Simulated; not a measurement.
## P on the Ge site (P_Ge) in rutile GeO2

These are PBE, PAW (plane waves to 420 eV) values and carry that method's errors. The supercell holds 72 host sites (2×2×3 repeats of the unit cell), with a 2×2×2 shifted k-point sampling for the final energies. Site at the start: the Ge site. Energies of charged states are corrected for periodic images (point charge plus alignment at distant sites). Dielectric constants: PBE linear response of the host. Finite-size and sampling errors can reach tenths of an eV here.  Spin–orbit coupling is left out. Each state is the lowest found from its start.

```json
[
 {"charge": "+1", "moment (μB)": "not spin-polarised", "largest move off a lattice site (Å)": "0.16", "image correction with alignment (eV)": "0.00"},
 {"charge": "0*", "moment (μB)": "quenched", "largest move off a lattice site (Å)": "0.16", "image correction with alignment (eV)": "–"},
 {"charge": "−1*", "moment (μB)": "not spin-polarised", "largest move off a lattice site (Å)": "0.16", "image correction with alignment (eV)": "–"}
]
```

* At this level the carrier isn't localised at the defect: at charge 0 electrons occupy the conduction band; at charge −1 electrons occupy the conduction band. Such a state is shallow or no state of the defect, and this cell gives it no level.

Starting moments that weren't kept: charge 0 began with 1 μB and ended with 0.0.

Flagged in the runs: a host whose relaxation on this sampling wasn't shown to rest.

All states together cost roughly 90 core-minutes.
